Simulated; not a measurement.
Take BeTe in the zinc blende structure (space group F-43m, No. 216; a = 5.664 Å) as the base. Axes: x, y, z lie along the cube axes.

Now apply this change: compressive biaxial strain of 0.36 % in the plane normal to [001], as in epitaxy on a mismatched substrate; the out-of-plane cell vector and the atoms relax.

Levels (PAW): PBE (420 eV, no spin-orbit coupling); HSE06 (420 eV, no spin-orbit coupling).

The geometry is relaxed with PBE.

* **PBE lowest conduction level above the VBM at special points**: X 1.99 eV; M 2.03 eV; S₀ 2.77 eV; Γ 3.62 eV

Question: Predict the lowest conduction level above the VBM at special points from HSE06.

Answer: The lowest conduction level above the VBM at special points changes from X 1.99 eV; M 2.03 eV; S₀ 2.77 eV; Γ 3.62 eV to X 2.66 eV; M 2.71 eV; S₀ 3.49 eV; Γ 4.46 eV.

Single points use the geometry relaxed with PBE. HSE06 gaps are upper bounds (no full band path). The levels and masses belong to the bands next to the band gap. Whether these cells are dynamically stable was not tested. k-point labels follow each cell's own Brillouin zone.
